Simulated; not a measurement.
**SnO2: pressure series**

The parent structure is SnO$_{2}$ in the rutile structure (space group P4_2/mnm, No. 136; a = 4.828 Å, c = 3.238 Å).

Cell and atoms are relaxed at each pressure.

Calculations: PBE, spin-orbit coupling left out.

Before the change:

The band gap comes out as 0.68 eV.

Q: The aim is a band gap between 1.74 eV and 1.83 eV. Which of these changes reaches it?
A. pressure 0.9 GPa
B. pressure 22.5 GPa
C. pressure −2 GPa

A: B, pressure 22.5 GPa. It gives 1.77 eV; pressure −2 GPa gives 0.57 eV; pressure 0.9 GPa gives 0.73 eV. Changes not listed may reach it too

Load acts through the strain it causes; cell and atoms are relaxed under it. No phonon test of stability was made. No other phases were tried under pressure.
